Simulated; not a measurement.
## Surface energy of the La(0001) slab, the mean of its two faces: levels of theory

Consider the surface energy of the La(0001) slab, the mean of its two faces. Reaction: 7 La (P6₃/mmc) → cell A. The crystal here is simple hcp La (two atoms per cell, ABAB stacking), not lanthanum's stable double-hcp phase, which has the same space group.

A: a slab of La (P6₃/mmc) cut along (0001), 7 atoms, hexagonal cell of 3.78 Å (12.4 Å²), symmetry P-6m2, 18.2 Å thick under 16 Å of vacuum, in-plane vectors held at the crystal's; planes from bottom to top: La × 7; all atoms within 0.5 Å of the crystal's sites, so no reconstruction; spin state with PBE: run without spin.

Method: PAW, neutral cells at 0 K with nuclei at rest, on structures from PBE. The program runs with its default PAW set. Other levels take these structures. The lattices are those relaxed with PBE, so at other levels the solids can be strained, which adds to the spread. A dispersion term (D3(BJ), or D4 for r2SCAN) was computed beside these levels and is taken off wherever the name lacks it. The runs are scalar-relativistic, without spin-orbit coupling.

```json
[
 {"Level": "PBE", "value (J/m²)": "0.72"},
 {"Level": "PBE+D3(BJ)", "value (J/m²)": "…"},
 {"Level": "LDA", "value (J/m²)": "…"},
 {"Level": "PBEsol", "value (J/m²)": "0.82"},
 {"Level": "RPBE", "value (J/m²)": "0.64"},
 {"Level": "r2SCAN+D4", "value (J/m²)": "0.83"}
]
```

**Question.** Complete the blanks.

**Answer.** 
- PBE+D3(BJ), value (J/m²): 0.97
- LDA, value (J/m²): 0.86

The levels span 0.33 J/m², from RPBE (0.64) to PBE+D3(BJ) (0.97).

Rough cost of one single point on cell A, against PBEsol's on the same shared machine and with each level's own mesh and cutoff: r2SCAN within a factor of 2.
